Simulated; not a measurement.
Surface energy of the (10-12) surface of hcp Re in its 1x1 cell, outermost plane spacing 0.55 Å in the ideal cut (one of several cuts of this face), worked from total energies, which count from the potentials' own zero.

All values below come from PBEsol, at the PBE geometry (plane waves to 420 eV, PAW).

Set-up: 14 atoms, 10.4 Å thick at the start (thin: gaps and levels are the slab's own); mesh 13x6x1; 0.1 eV smearing; dipole correction on; single point; on the structure that PBE left under its start's symmetry; no spin, no spin-orbit, no U.

```json
[
 {"quantity": "slab, Re14", "value": "-150312.6464 eV"},
 {"quantity": "bulk cell, Re2, on the slab's in-plane mesh", "value": "-21474.4701 eV"},
 {"quantity": "area of one face", "value": "18.243 Å²"}
]
```

Problem. What surface energy follows, as the mean over the slab's two faces?

Solution. the slab holds N = 7 bulk cells, so E(slab) − N·E(bulk) = 8.644 eV. Divided by 2A = 36.49 Å² this is 236.9 meV/Å², and with 1 eV/Å² = 16.02 J/m², γ = 3.80 J/m².
